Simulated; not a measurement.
## LiAlO2 (R-3m, No. 166; cell taken from a computed entry)

These are r²SCAN (PAW) values and carry that method's errors.

Numerical settings: plane-wave cutoff 500 eV, 16×16×16 k mesh, Fermi–Dirac smearing 0.05 eV, scalar-relativistic PAW data made under PBE.

Cell: relaxed at this level.

| Item | Result |
|---|---|
| volume per atom | 7.99 Å³/atom |
| lattice constant a | 2.797 Å |
| lattice parameter c | 14.162 Å |
| band gap | 7.48 eV (on the SCF k mesh) |

Note: the relaxation could not lower the start's symmetry, so the cell can be a saddle point above a distorted one.

Computed values are for the static lattice.

The program is a quantum-chemistry and plane-wave code.
